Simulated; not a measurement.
Here is the system:

```xyz
8
Lattice="3.2542 0.0000 0.0000 0.0000 6.5474 0.0000 0.0000 0.0000 4.6199" Properties=species:S:1:pos:R:3 pbc="T T T"
N      1.6271     0.0000     3.5117
N      0.0000     5.0299     1.2207
N      1.6271     3.2737     3.2650
N      0.0000     1.5175     1.2207
Ga     0.0000     0.0000     0.0111
Ga     1.6271     4.9743     2.3114
In     0.0000     3.2737     0.0075
Ga     1.6271     1.5731     2.3114
```

No spin polarisation.

The values are results of DFT with PBEsol, PAW potentials and a 420 eV plane-wave cutoff, no spin-orbit coupling, not measurements. Γ-centred 10×5×7 mesh, Fermi–Dirac width 0.05 eV.

Problem. Predict the gap character and band gap.

Solution. The gap character (in this cell's own zone, which can be folded) is direct at Γ and the band gap is 0.86 eV.

Each cell is one ordered arrangement of few atoms, which overstates ordering effects compared with a random alloy. Stability against distortions was not tested. The cell was made from InN by this change: x(Ga) = 0.75, 8 atoms, Pmm2.
